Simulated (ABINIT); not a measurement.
Troubleshooting ABINIT: a failed run on CaAu₅ (F-43m, 6 atoms in the cell). The aim is a self-consistent single point with DFT, LDA (PW92), plane waves, norm-conserving pseudopotentials (PseudoDojo nc-sr-04 LDA standard).

Cell that was meant: a = 5.4780 Å, b = 5.4780 Å, c = 5.4780 Å, α = 60.00°, β = 60.00°, γ = 60.00°.

Part of the input:

```
         9.1498176797    5.4898906078    5.4898906078
         5.4898906078    5.4898906078    9.1498176797
         5.4898906078    9.1498176797    5.4898906078
ecut 38 eV
ixc 7
occopt 7
tsmear 0.136 eV
```

Output (repeated stretches shortened):

```
             1    2.942990    0.445396
             2   -3.490458   -1.115963
 pspatm: atomic psp has been read  and splines computed

   1.82473408E+04                                ecore*ucvol(ha*bohr**3)
 ==== Info on pseudopotentials ====
  Norm-conserving pseudopotentials
  Number of pseudopotentials ..    2
  Number of types of atoms   ..    2
  Scalar calculation (no spin-orbit term)
  Nonlocal part applied using Legendre polynomials
  Max number of non-local projectors over l and type   2
  Highest angular momentum +1 .......   4
  Max number of (l,n)   components ..   7
  Max number of (l,m,n) components ..   7

 Pseudo-Core Charge Info:
   Number of radial points for pseudo-core charge .. 2501
   XC core-correction treatment (optnlxccc) ........    1
   Radius for pseudo-core charge for each type .....

  - Atom type    1 has pseudo-core radius ..  3.3900
  - Atom type    2 has pseudo-core radius ..  2.4900

 Info on the Q-grid used for form factors in spline form:
   Number of q-points for radial functions ffspl ..   3001
   Number of q-points for vlspl ...................   3001
   vloc is computed in Reciprocal Space
   model core charge treated in real-space

  XC functional for type 1 is -1012
  Pseudo valence available: yes
  XC functional for type 2 is -1012
  Pseudo valence available: yes

--- !ERROR
src_file: m_gstate.F90
src_line: 617
mpi_rank: 0
message: |
    Number of bands nband= 66 > number of planewaves npw= 30
    The number of eigenvectors cannot be greater that the size of the Hamiltonian!
    Action: decrease nband or, alternatively, increase ecut
...

 abinit_abort: decision taken to exit. Check above messages for more info
Abort(13) on node 0 (rank 0 in comm 0): application called MPI_Abort(MPI_COMM_WORLD, 13) - process 0

--- !ERROR
src_file: m_gstate.F90
src_line: 617
mpi_rank: 0
message: |
    Number of bands nband= 66 > number of planewaves npw= 30
    The number of eigenvectors cannot be greater that the size of the Hamiltonian!
    Action: decrease nband or, alternatively, increase ecut
...
```

### Question
Read the log: what does the program object to, and what is the fix?

### Answer
The program objects that 66 bands are asked for while the basis has only 30 plane waves. The cause is the cutoff's unit: 38 eV is far too low, and 38 Ha was meant. To fix it, keep the number and change the unit to Ha; converting 38 eV into hartree would leave the same low cutoff. The program stopped before any SCF iteration.

An input that runs soundly differs in these lines (not the only fix; some lines may just follow from the change or write a value another way):
```diff
-ecut 38 eV
+ecut 38 Ha
```

With that input, the run converged in 12 iterations: free energy E − TS -21130.37 eV; Fermi level (on the code's own zero) 10.86 eV; pressure -5.49 GPa; largest force (vector length) 0.091 eV/Å (DFT, LDA (PW92), plane waves, norm-conserving pseudopotentials (PseudoDojo nc-sr-04 LDA standard)).

On the sound input: the starting cell comes from a database of published, mostly measured structures (it also holds non-ambient and calculated ones), without a prior relaxation at this level. With a pressure of about -5 GPa the cell is away from its equilibrium volume at this level.
